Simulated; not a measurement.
Structures of equal composition on the (100) surface of fcc Cu: a layer of Ru in place of the second plane; a layer of Ru in place of the third plane. The slabs share one bottom face, and each structure is named by its start. These are constructed structures in small cells; real faces may alloy, dewet or reconstruct in larger ones, and not all known structures of the face are among them. Slabs of about 9 Å with all that they carry, Fermi-Dirac smearing of 0.1 eV. Bottom of the slabs: a bare face, its two planes held. Relaxed from the named starts with such symmetry as they have, on meshes of like density; energies extrapolated to zero smearing; no spin-orbit coupling, no U. Spin-polarised runs, if any, are marked in brackets, and their order is one that fits the cell; the others ran without spin.

All values below come from PBE (plane waves to 420 eV, PAW).

Q: Rank these by energy per 1x1 cell (lowest first), as PBE gives it.

A: a layer of Ru in place of the third plane (0.000 eV), a layer of Ru in place of the second plane (0.046 eV)
